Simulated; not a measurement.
Structures of equal composition on the (111) surface of silicon: C on one of 1 surface atoms, H on every dangling bond; C on one of 1 atoms under the surface, H on every dangling bond. In these 1x1 cells C replaces a whole atomic layer, held at silicon's lateral spacing, which stretches the C–Si bonds. The slabs share one bottom face, and each structure is named by its start. These are constructed structures in small cells; real faces may alloy, dewet or reconstruct in larger ones, and not all known structures of the face are among them. Slabs of about 12 Å, Fermi-Dirac smearing of 0.025 eV. Bottom of the slabs: built like the top, H on every dangling bond, free. Relaxed from the named starts with such symmetry as they have, on meshes of like density; energies extrapolated to zero smearing; spin only where a row says so; no spin-orbit coupling, no U. Brackets mark spin-polarised runs, whose order is one that fits the cell.

Method: PBE (plane waves to 420 eV, PAW).

Problem. Rank these by energy per 1x1 cell (lowest first), as PBE gives it.

Solution. C on one of 1 surface atoms, H on every dangling bond (0.000 eV, a gap of only 0.02 eV on the mesh, less than the smearing width), C on one of 1 atoms under the surface, H on every dangling bond (0.325 eV, no gap on the mesh)
